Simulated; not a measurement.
Start from Ti3Al (space group P6_3/mmc, No. 194; a = 5.688 Å, c = 4.608 Å).

It is then changed as follows: full substitution Al → Eu, then cell and atoms are relaxed.

Levels (PAW): PBEsol (420 eV, no spin-orbit coupling); r2SCAN (500 eV, no spin-orbit coupling).

The geometry is relaxed with PBEsol.

PBEsol pressure: 0.0 GPa
PBEsol largest site moment: 6.57 μB
PBEsol magnetic state: ferromagnetic

**Question.** How does going to r2SCAN change the pressure, largest site moment and magnetic state?

**Answer.** The pressure goes from zero to 4.2 GPa; the largest site moment grows by 0.14 μB, from 6.57 μB to 6.71 μB; the magnetic state stays ferromagnetic.

The magnetic state is the one reached from the starting moments; the real material's order can differ, and small cells can't hold many antiferromagnetic ones. The state of the 4f shell was not checked for lower solutions. Single points use the geometry relaxed with PBEsol. Their cutoffs differ, which shifts pressures a little. Stability against distortions was not tested. As relaxed here, EuTi3 is a hypothetical phase, not in the database extracts checked. Spin-polarised in the final run: PBEsol EuTi3 and r2SCAN EuTi3; the other runs are not.
